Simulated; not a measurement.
**V_Al in NiAl (Pm-3m)**

Level of theory: PBE, PAW (plane waves to 420 eV). Cell and caveats: 54-site cell; 4×4×4 shifted k-points; start: the Al site; no Hubbard U; energies good to tenths of an eV; the relaxation kept the symmetry of the starting site.

Neighbours after relaxation, in Å: of the emptied site: Ni 2.49, Ni 2.49, Ni 2.49, Ni 2.49, Ni 2.49, Ni 2.49, Ni 2.49, Ni 2.49.

Formation energies E_f are those of the neutral cell. Chemical conditions: Al-rich (Δμ(Al) = -0.16 eV, bounded by Al3Ni (Pnma); only phases computed here count, gases as isolated molecules at 0 K); Ni-rich (Δμ(Al) = -1.31 eV; only phases computed here count, gases as isolated molecules at 0 K). The Ni-rich limit is set by elemental Ni. Ni3Al and Al3Ni2, the phases that border NiAl in the real phase diagram, were not counted, so both limits lie somewhat outside its true range of stability: the true E_f is lower at the Al-rich end and higher at the Ni-rich end. Reference phases: Al: fcc Al.

| charge | moment (μB) | point group | largest move off a lattice site (Å) | E_f, Al-rich (eV) | E_f, Ni-rich (eV) |
|---|---|---|---|---|---|
| 0 | not spin-polarised | Oh | 0.03 | 2.49 | 1.34 |

Point groups are those of the whole cell at tolerances of 0.03 and 0.1 Å ("near" where only the looser one holds); none is given for unsettled states.

All states together cost very roughly 2.1 core-minutes.
